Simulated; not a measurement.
HfO₂ (P4₂/nmc, No. 137, 6 atoms in the cell; start mp-1018721; high-temperature phase): properties by level of theory

| level (code) | equilibrium lattice constant a (Å) | lattice parameter c (Å) |
|---|---|---|
| PBE | 3.604 | 5.264 |
| PBEsol | 3.567 | 5.165 |
| r²SCAN-D4 | 3.571 | 5.189 |
| r²SCAN+rVV10 | 3.569 | 5.176 |

Caveats: the relaxation could not lower the start's symmetry, so the cell can be a saddle point above a distorted one (PBE, PBEsol, r²SCAN-D4, r²SCAN+rVV10). The program's density-functional and Hartree–Fock values are scalar-relativistic unless marked +SOC, with PAW data made under PBE.

Static lattice: no zero-point or thermal effects.

A start named mp-… is a Materials Project structure, which need not be a measured phase.

The program is a code for electronic structure.
